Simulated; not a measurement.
Take AlAs in the zinc blende structure (space group F-43m, No. 216) as the base.

```
AlAs
1.0
    0.00000     2.83826     2.83826
    2.83826     0.00000     2.83826
    2.83826     2.83826     0.00000
As Al
1 1
Cartesian
  4.25739   4.25739   4.25739
  0.00000   0.00000   0.00000
```

The values are results of r2SCAN, scalar-relativistic without spin-orbit coupling, earlier PAW set, not measurements.

Before the change:

* **Valley order**: X along ⟨100⟩ 1.81 eV; L along ⟨111⟩ 2.62 eV; Γ 2.63 eV
* **Shortest interatomic distance**: 2.458 Å
* **Smallest direct gap**: 2.63 eV

The change: a negative pressure, −1 GPa.

Question: What happens to the valley order, shortest interatomic distance and smallest direct gap?

Answer: The valley order (the lowest conduction-band minima on the path, energy above the VBM, named in the base's zone) changes from X along ⟨100⟩ 1.81 eV; L along ⟨111⟩ 2.62 eV; Γ 2.63 eV to X along ⟨100⟩ 1.83 eV; Γ 2.52 eV; L along ⟨111⟩ 2.57 eV; the shortest interatomic distance increases by 0.011 Å (2.458 Å → 2.469 Å); the smallest direct gap shrinks by 0.11 eV, from 2.63 eV to 2.52 eV.

Load acts through the strain it causes; cell and atoms are relaxed under it. No phonon test of stability was made.
